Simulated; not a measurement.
# (AlSb)7/(InP)7 zinc blende (110) superlattice on AlSb (the substrate's cell is 0.1 % off cubic on its mesh, so the two in-plane strains differ)

A (110) superlattice of 7 layers of AlSb and 7 of InP (both in the zinc blende type), in-plane lattice that of AlSb; the cell holds Al7Sb7In7P7; the substrate's cell, relaxed on its own mesh, departs from cubic by 0.1 %.

Computed with PBE (plane waves to 420 eV, PAW). No spin–orbit coupling; with elements this heavy it can move edges by tenths of an eV. Its k-point mesh 6×4×1, Fermi–Dirac width 0.01 eV.

The period is 29.74 Å and the in-plane lattice vector is 4.404 Å. The strain of bulk InP held on this lattice, in plane and along the normal is +4.51 and +4.38 %, then -2.38 % and the PBE gap of the superlattice over the mesh and listed points off it is 0.18 eV.

```
CELL_PARAMETERS angstrom
      4.40354     0.00000     0.00000
      0.00000     6.21988     0.00000
      0.00000     0.00000    29.74350
ATOMIC_POSITIONS crystal
  Al 0.00000 0.97560 0.99770
  Sb 0.50000 0.22682 0.00207
  Al 0.50000 0.47775 0.07542
  Sb 0.00000 0.72882 0.07326
  Al 0.00000 0.97738 0.14794
  Sb 0.50000 0.22731 0.14895
  Al 0.50000 0.47825 0.22248
  Sb 0.00000 0.72831 0.22248
  Al 0.00000 0.97738 0.29702
  Sb 0.50000 0.22731 0.29601
  Al 0.50000 0.47775 0.36954
  Sb 0.00000 0.72882 0.37170
  Al 0.00000 0.97560 0.44726
  Sb 0.50000 0.22682 0.44289
  In 0.50000 0.52603 0.51601
  P  0.00000 0.76519 0.51451
  In 0.00000 0.02861 0.58357
  P  0.50000 0.26851 0.58484
  In 0.50000 0.52759 0.65365
  P  0.00000 0.76936 0.65294
  In 0.00000 0.02697 0.72248
  P  0.50000 0.26856 0.72248
  In 0.50000 0.52759 0.79131
  P  0.00000 0.76936 0.79203
  In 0.00000 0.02861 0.86139
  P  0.50000 0.26851 0.86013
  In 0.50000 0.52603 0.92895
  P  0.00000 0.76519 0.93045
```
